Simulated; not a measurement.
Symmetric slabs, relaxed from ideal cuts in 1x1 cells, of rock-salt compounds: ionisation potential (eV) by functional, in the program (plane waves, PAW). All structures are PBE's; the other columns are single points with references at the same level. No spin-orbit coupling, Hubbard U or dispersion. HSE06 ran on coarser k-meshes, which may carry part of its shift.

| system | PBE | LDA | PBEsol | RPBE | r2SCAN | HSE06 |
|---|---|---|---|---|---|---|
| rock-salt AgCl (100) (cut with Ag + Cl on top), ideal cut with outer spacing 2.80 Å | 5.50 | 5.80 | 5.54 | 5.37 | 5.72 | 6.39 |
| rock-salt NaCl (110) (cut with Cl + Na on top), ideal cut with outer spacing 2.01 Å | 6.84 | – | 6.83 | – | 7.18 | 7.76 |
| rock-salt PbTe (100) (cut with Pb + Te on top), ideal cut with outer spacing 3.29 Å | 4.59 | 4.89 | 4.68 | 4.48 | 4.73 | 4.85 |
| rock-salt MgO (100) (cut with Mg + O on top), ideal cut with outer spacing 2.13 Å | 5.20 | 5.56 | 5.26 | 5.04 | 5.47 | 6.13 |
| rock-salt PbS (100) (cut with Pb + S on top), ideal cut with outer spacing 3.00 Å | 4.24 | – | – | – | – | – |
| rock-salt BaO (100) (cut with Ba + O on top), ideal cut with outer spacing 2.79 Å | 3.25 | 3.58 | 3.30 | 3.11 | 3.34 | 3.93 |
| rock-salt AgCl (110) (cut with Ag + Cl on top), ideal cut with outer spacing 1.98 Å | 5.69 | 5.98 | 5.71 | 5.57 | 5.91 | 6.58 |
| rock-salt SrO (100) (cut with O + Sr on top), ideal cut with outer spacing 2.60 Å | 3.82 | 4.18 | 3.88 | 3.67 | 3.97 | 4.58 |
| rock-salt BaO (110) (cut with Ba + O on top), ideal cut with outer spacing 1.97 Å | 3.30 | 3.64 | 3.36 | 3.15 | 3.37 | 3.96 |

The rows are a random draw from the class, without slabs that broke up, higher cuts of a face and adsorbates that left their site. Mean shift from PBE over these rows: LDA 0.33 eV (from 0.29 to 0.36, 7 rows); PBEsol 0.05 eV (from -0.01 to 0.08, 8 rows); RPBE -0.14 eV (from -0.17 to -0.12, 7 rows); r2SCAN 0.19 eV (from 0.08 to 0.34, 8 rows); HSE06 0.75 eV (from 0.25 to 0.93, 8 rows).

The program is an electronic-structure code.
